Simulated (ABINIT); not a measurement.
**Equation of state of wurtzite BN (space group 186): energy against volume (ABINIT, LDA)**

```
CELL_PARAMETERS angstrom
      2.45082     0.00000     0.00000
     -1.22541     2.12248     0.00000
      0.00000     0.00000     4.05587
ATOMIC_POSITIONS crystal
  B  0.33333 0.66667 0.00000
  B  0.66667 0.33333 0.50000
  N  0.33333 0.66667 0.37500
  N  0.66667 0.33333 0.87500
```

Method: LDA (PW92), norm-conserving pseudopotentials (PseudoDojo nc-sr-04 LDA standard) (plane waves; ABINIT 10.0.3). Settings: pseudos = [B.upf, N.upf]; ecut = 55 Ha; occopt = 3; tsmear = 0.00036749 Ha; ngkpt = 15 15 8; nshiftk = 1; shiftk = 0 0 0; potentials = PseudoDojo nc-sr-04 LDA standard; nband = 13; kptopt = 1; nstep = 100; toldfe = 1e-09 Ha. The cell above is the first row's. The rows scale it uniformly. In all rows fractional positions and the k mesh are held. E is the free energy at the stated smearing, counted from the lowest row.

```
V (Å^3/atom)  E (meV/atom)
------------  ------------
5.2745                   ?
5.3891               33.01
5.5038               15.18
5.6185                4.39
5.7331                0.00
5.8478                1.45
5.9624                8.22
6.0771               19.85
6.1918               35.90
```

Task: Fit E against V with the third-order Birch-Murnaghan form, a cubic in V^(-2/3), and predict the withheld value at V = 5.2745.

Result: With u = V^(-2/3) - 0.310, the rows have u = 0.015329, 0.010793, 0.006412, 0.002181, -0.001914, -0.005875, -0.009714, -0.013434. Least squares gives E = 0.075 - 398.40·u + 167596·u² - 94109·u³. Residuals (row less fit): 0.000, 0.000, 0.004, -0.002, -0.002, 0.001, 0.004, -0.002; standard error 0.003 (degrees of freedom: 4). Its minimum lies at u = 0.001190, so V0 = (0.311190)^(-3/2) = 5.761. There d²E/du² = 334500 and d³E/du³ = -564700, so B0 = (4/9) × 5.761^(-7/3) × 334500 × 0.160218 = 400 GPa (the last factor turns the table's units into GPa), and B0' = 4 + (2/3) × 0.311190 × (-564700)/334500 = 3.6. The program's pressures in the fitted runs (not shown) pass through zero at V = 5.76, 0.00 % from this V0. At the withheld row, u = 0.020024, so E = 0.075 - 398.40 × 0.020024 + 167596 × 0.020024² - 94109 × 0.020024³ = 58.541 meV/atom. The calculation gives 58.55 meV/atom, 0.009 meV/atom above the prediction (under 0.05 % of the range of E in the table). The row lies outside the fitted rows, so this is an extrapolation. From the scatter of the fitted rows alone, a prediction at this place has a standard error of 0.010 meV/atom, so the miss is 0.9 times that.

Carrying the step between the two nearest rows on in a straight line would have given 50.82, off by 7.73; series whose last step already gives the withheld value aren't shown. The scan was laid around a cell of about the measured size, scaled by a guess for this functional; axis ratios and inner coordinates come from that cell. This is a metastable polymorph. The runs keep the symmetry of the cell, so they don't test it for distortions. The shape of the cell and the inner coordinates aren't relaxed, so V0 and B0 belong to this uniform scaling; a relaxed crystal lies no higher in energy and is usually softer (forces reach 0.15 eV/Å in these rows). Cutoffs and mesh are single choices, not tested for convergence of this quantity. Series with a scatter that would blur these digits, or in which a gap closes, are not shown. Nor are scans whose minimum lies at an end fitted in this form.
